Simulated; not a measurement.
Consider a 32-atom cell of Cu(Ga,Rh)O2 started in the delafossite structure, site fractions Ga 0.875, Rh 0.125, short-range order -0.14 in the first shell of the mixed sites (0 is random, a negative value favours unlike neighbours), space group P-1 at the end. Its start:

```
CELL_PARAMETERS angstrom
     -1.51274     4.36689    -5.77298
      4.53795    -0.87332    -5.77287
     -6.05069    -5.24022    -0.00003
ATOMIC_POSITIONS crystal
  Ga 0.68573 0.81425 0.43825
  Rh 0.06250 0.43750 0.31250
  Ga 0.43927 0.06075 0.18675
  Ga 0.81177 0.68839 0.06176
  Ga 0.18834 0.31190 0.93594
  Ga 0.56250 0.93750 0.81250
  Ga 0.93666 0.56310 0.68906
  Ga 0.31323 0.18661 0.56324
  Cu 0.37522 0.62505 0.87428
  Cu 0.74978 0.24995 0.75072
  Cu 0.12540 0.87430 0.62461
  Cu 0.49965 0.49991 0.49906
  Cu 0.87544 0.12505 0.37464
  Cu 0.24956 0.74995 0.25036
  Cu 0.62535 0.37509 0.12594
  Cu 0.99960 0.00070 0.00039
  O  0.15352 0.16827 0.08782
  O  0.52353 0.79979 0.96810
  O  0.89780 0.42503 0.84496
  O  0.27451 0.04861 0.71883
  O  0.64733 0.67546 0.59436
  O  0.02381 0.29810 0.47640
  O  0.39720 0.92560 0.34460
  O  0.76495 0.55697 0.21770
  O  0.22720 0.44997 0.78004
  O  0.60147 0.07521 0.65690
  O  0.97148 0.70673 0.53718
  O  0.36005 0.31803 0.40730
  O  0.72780 0.94940 0.28040
  O  0.10119 0.57690 0.14860
  O  0.47767 0.19954 0.03064
  O  0.85049 0.82639 0.90617
```

Computed with PBE (plane waves to 420 eV, PAW). No spin–orbit coupling; PBE gaps are too small against experiment. Its k-point mesh 4×4×3, Fermi–Dirac width 0.01 eV.

Question: Predict the alloy's volume, bond lengths and gap.

Answer: 
```
Property                                                                               Value
----------------------------------------------  --------------------------------------------
volume per atom                                                                     11.46 Å³
Ga–O bonds                                      2.019 Å on average, from 2.011 to 2.032 (42)
Cu–O bonds                                      1.865 Å on average, from 1.861 to 1.870 (16)
O–Rh bonds                                       2.057 Å on average, from 2.057 to 2.058 (6)
PBE gap over the mesh and listed points off it                                       0.82 eV
```
